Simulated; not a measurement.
Start of a relaxation of MoTe2 on HfS2 (HfS2 octahedral (1T); MoTe2 trigonal-prismatic (1H); facing atoms over hollows or bridges; layers strained to one cell):

```yaml
crystal:
  lattice:
    - [3.61773, 0.00000, 0.00000]
    - [-1.80887, 3.13305, 0.00000]
    - [0.00000, 0.00000, 27.62000]
  atoms:
    - { symbol: S, position: [0.66667, 0.33333, 0.32585] }
    - { symbol: Hf, position: [0.00000, 0.00000, 0.37835] }
    - { symbol: S, position: [0.33333, 0.66667, 0.43085] }
    - { symbol: Te, position: [0.00000, 0.00000, 0.54308] }
    - { symbol: Mo, position: [0.33333, 0.66667, 0.60862] }
    - { symbol: Te, position: [0.00000, 0.00000, 0.67415] }
```

Method: PBE (plane waves to 420 eV, PAW). Spin–orbit coupling is left out; the runs are not spin-polarised. Its k-point mesh 9×9×1, Fermi–Dirac width 0.01 eV. A dipole correction is on.

Without a dispersion term the force test is met over a range of spacings. Held fixed: the whole cell; free forces relaxed under 0.012 eV/Å.

### Question
What does it relax into, and how much energy is released?

### Answer
The energy falls by 0.071 eV, and the end has space group P3m1, which the start had and the run cannot lower; the largest move of an atom within the cell is 0.551 Å (Te4).

```yaml
crystal:
  lattice:
    - [3.61773, 0.00000, 0.00000]
    - [-1.80887, 3.13305, 0.00000]
    - [0.00000, 0.00000, 27.62000]
  atoms:
    - { symbol: S, position: [0.66667, 0.33333, 0.30634] }
    - { symbol: Hf, position: [0.00000, 0.00000, 0.35924] }
    - { symbol: S, position: [0.33333, 0.66667, 0.41224] }
    - { symbol: Te, position: [0.00000, 0.00000, 0.56303] }
    - { symbol: Mo, position: [0.33333, 0.66667, 0.62770] }
    - { symbol: Te, position: [0.00000, 0.00000, 0.69235] }
```
